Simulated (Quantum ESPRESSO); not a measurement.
σxx against uniaxial strain in antifluorite Be2C (space group 225): C11 (Quantum ESPRESSO, LDA)

```
Be2C
1.0
    0.00000     2.13531     2.13531
    2.10328     0.00000     2.13531
    2.10328     2.13531     0.00000
Be C
2 1
Direct
  0.25000   0.25000   0.25000
  0.75000   0.75000   0.75000
  0.00000   0.00000   0.00000
```

Method: LDA (PZ), GBRV 1.5 ultrasoft (LDA) pseudopotentials (plane waves; Quantum ESPRESSO). Settings: ecutwfc = 52 Ry; ecutrho = 260 Ry; occupations = smearing; smearing = fd; degauss = 0.000734986 Ry; potentials = {Be: be_lda_v1.4.uspp.F.UPF, C: c_lda_v1.2.uspp.F.UPF}; K_POINTS = automatic 16 16 16 0 0 0; conv_thr = 1e-10 Ry; mixing_beta = 0.3. The cell above is the first row's. The rows stretch one cube axis (x) by the strain ε and hold the other two. Stress is positive in tension. In all rows fractional positions and the k mesh are held.

```csv
ε (%),σxx (GPa)
-1.5,-9.32
-1.0,-6.14
-0.5,-3.02
0.0,0.04
0.5,3.04
1.0,5.98
1.5,8.87
2.0,?
```

Question: Using a parabola, estimate the missing σxx at ε = 2.0 from the other rows, showing the fit.

Answer: Least squares gives σxx = 0.039 + 6.0621·ε - 0.1176·ε². Residuals (row less fit): -0.001, 0.001, 0.001, 0.001, -0.001, -0.003, 0.002; standard error 0.002 (degrees of freedom: 4). The slope at ε = 0, 6.0621 GPa per cent, gives C11 ≈ 100 × 6.0621 = 606 GPa, for the static lattice. At the withheld row, σxx = 0.039 + 6.0621 × 2.0 - 0.1176 × 2.0² = 11.693 GPa. The calculation gives 11.70 GPa, 0.007 GPa above the prediction (under 0.05 % of the range of σxx in the table). The row lies outside the fitted rows, so this is an extrapolation.

Carrying the step between the two nearest rows on in a straight line would have given 11.76, off by 0.06; series whose last step already gives the withheld value aren't shown. The reference cell has the volume at which an earlier scan in this program and functional put its minimum by a fit. The runs keep the symmetry of the cell, so they don't test it for distortions. The unstrained cell stands at a pressure of -0.04 GPa, and the constants belong to that pressure. By symmetry this strain leaves no force on the atoms; the largest in the rows is 0.000 eV/Å. Cutoffs and mesh are single choices, not tested for convergence of this quantity. Series with a scatter that would blur these digits, or in which a gap closes, are not shown. Strain series were run only where this level's volume lies within 10 % of a first guess from the measured size.
